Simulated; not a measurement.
# Effect of Rh vacancy, symmetric start on Rh

The parent structure is an 8-atom supercell of Rh in the fcc (Cu type) structure (space group Fm-3m, No. 225; a = 3.830 Å) at its relaxed geometry.

One thing is altered: a neutral Rh vacancy, symmetric start, atoms relaxed at fixed cell.

Level of theory: PBE (plane waves to 420 eV, PAW, no spin-orbit coupling), earlier PAW set. Settings: 8×8×8 k-points, 0.05 eV Fermi–Dirac smearing.

```json
[
 {"quantity": "pressure", "base": "0.1 GPa", "changed": "-8.7 GPa", "shift": "-8.8 GPa"},
 {"quantity": "energy gained by relaxation", "base": "–", "changed": "0.00 eV", "shift": "–"},
 {"quantity": "mean distance from the defect site to its nearest host atoms", "base": "5.12 bohr", "changed": "5.12 bohr", "shift": "0.00 bohr"}
]
```

Final structure:

```xyz
7
Lattice="0.0000 3.8303 3.8303 3.8303 0.0000 3.8303 3.8303 3.8303 0.0000" Properties=species:S:1:pos:R:3 pbc="T T T"
Rh     1.9151     1.9151     0.0000
Rh     1.9151     0.0000     1.9151
Rh     3.8303     1.9151     1.9151
Rh     0.0000     1.9151     1.9151
Rh     1.9151     3.8303     1.9151
Rh     1.9151     1.9151     3.8303
Rh     3.8303     3.8303     3.8303
```

Cost of the whole job for the changed cell (relaxation, final SCF and bands): about 25 core-seconds (a rough figure).

The cell is small, so the values are those of an ordered compound at a high defect concentration; dilute-limit values will differ. In this small cell symmetry makes the force on every atom zero, so no atom could move: the zero relaxation energy and the unchanged distance follow from the cell and say nothing about relaxation around an isolated vacancy. Distortions that break the symmetry were not tried, so the structure may be a saddle. The final runs are not spin-polarised. Rh lies near a magnetic instability that expansion can trigger; it was not tested. The defect cell is not spin-polarised.

The program is a first-principles code.
